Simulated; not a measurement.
Base system: MoTe$_{2}$ in the 2H-MoS2 type structure (space group P6_3/mmc, No. 194; a = 3.497 Å, c = 13.696 Å; layered, stacked along the Cartesian z axis).

One thing is altered: a free-standing slab of 3 layers (9 atoms, 3 a layer) is cut normal to the stacking axis, with 15 Å of vacuum and the in-plane cell relaxed.

Levels (PAW): PBE-D3(BJ) (420 eV, no spin-orbit coupling); PBE+SOC (420 eV, with spin-orbit coupling).

The geometry is relaxed with PBE-D3(BJ).

- PBE-D3(BJ) band gap: 0.72 eV
- PBE-D3(BJ) valence-band top at Γ: 0.00, -0.07, -0.96 eV
- PBE-D3(BJ) smallest direct gap: 1.11 eV

Problem. Predict the band gap, valence-band top at Γ and smallest direct gap from PBE+SOC.

Solution. The band gap grows by 0.012 eV (0.72 eV → 0.74 eV); the valence-band top at Γ (three highest Kramers pairs, from the VBM) becomes 0.00, -0.10, -0.89 eV (PBE-D3(BJ): 0.00, -0.07, -0.96 eV); the smallest direct gap drops by 0.08 eV (1.11 eV → 1.03 eV).

Single points use the geometry relaxed with PBE-D3(BJ). The spin-orbit shifts are approximate. Spin-orbit coupling, missing from the scalar runs, can matter with Te. Whether these cells are dynamically stable was not tested. The D3 term's C6 switches between coordination references near this geometry, which can add small steps to energies.
